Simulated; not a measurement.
Effect of strain tensor (xx, yy, zz, yz, xz, xy) = (+0.72, +1.86, −0.16, +1.11, −0.88, −1.33) % on Se

Start from Se (space group P3_121, No. 152; a = 4.5066 Å, c = 4.9888 Å; made of chains). Axes: x lies along a and z along c of the hexagonal cell.

Now apply this change: strain tensor (xx, yy, zz, yz, xz, xy) = (+0.72, +1.86, −0.16, +1.11, −0.88, −1.33) %; the atoms relax in the strained cell.

Level of theory: r2SCAN (PAW; 500 eV plane waves; scalar-relativistic without spin-orbit coupling), earlier PAW set. Settings: 9×9×7 k-points, 0.05 eV Fermi–Dirac smearing.

```csv
quantity,base,changed,shift
volume per atom,29.25 Å³,29.95 Å³,+0.70 Å³
shortest interatomic distance,4.484 bohr,4.476 bohr,-0.0086 bohr
energy relative to the base (free energy F),0 meV/atom,+1.6 meV/atom,+1.6 meV/atom
"pressure (mean of the normal stresses, compression positive)",0.00 GPa,-0.15 GPa,-0.156 GPa
largest internal atomic displacement,–,0.035 Å,–
"stress (xx, yy, zz, yz, xz, xy; compression positive)",–,"(-0.19, -0.11, -0.16, -0.19, 0.30, 0.14) GPa",–
```

Final structure:

```
Se
1.0
    4.53903    -0.05994    -0.03966
   -2.32142     4.00537     0.06296
   -0.04390     0.05513     4.98085
Se
3
Direct
  0.21549   0.00314   0.83673
  0.00239   0.21264   0.16220
  0.78212   0.78422   0.50107
```

Stability against distortions was not tested. No dispersion term is included, though the crystal is made of layers, chains or molecules, so its spacings can come out too wide.
